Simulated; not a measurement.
**Step by step: reaction energy**

Subject: the reaction energy. Reaction: 3 I (Cmce) + Pb (fcc) + 1/2 H2 (gas) + H2S (gas) → PbH3SI3 (R3m). The sign is products less reactants.

PbH3SI3 (R3m), 8 atoms in the primitive cell, which is the one computed; this is a structure built by hand that this text hasn't matched to a measured one. Conventional cell: a = b = 8.9550 Å, c = 11.0446 Å, α = β = 90.00°, γ = 120.00°.

Setting: static, neutral cells (PAW) whose structures rest at the PBE+D3(BJ) level. The program runs with its default PAW set. Other levels take these structures. The lattices are those relaxed with PBE+D3(BJ), so at other levels the solids can be strained. A dispersion term (D3(BJ), or D4 for r2SCAN) was computed beside these levels and is taken off wherever the name lacks it. Spin-orbit coupling is left out.

Total energies of the cells in eV, at zero smearing width. They compare only within one column; the weights balance every element.

```tsv
cell	atoms	weight	PBE
PbH3SI3 (R3m)	8	+2	-35397.18550
I (Cmce)	4	−3/2	-30051.49484
Pb (fcc)	1	−2	-11906.40558
H2 (gas)	2	−1	-31.74439
H2S (gas)	3	−2	-934.09414
```

PBE: 2 × (-35397.18550) − 3/2 × (-30051.49484) − 2 × (-11906.40558) − (-31.74439) − 2 × (-934.09414) = -4.385 eV; dividing by 2 gives -2.19 eV.

What follows from the PBE value: Per mole of the reaction as written, -2.192 eV × 96.485 = -211.5 kJ.
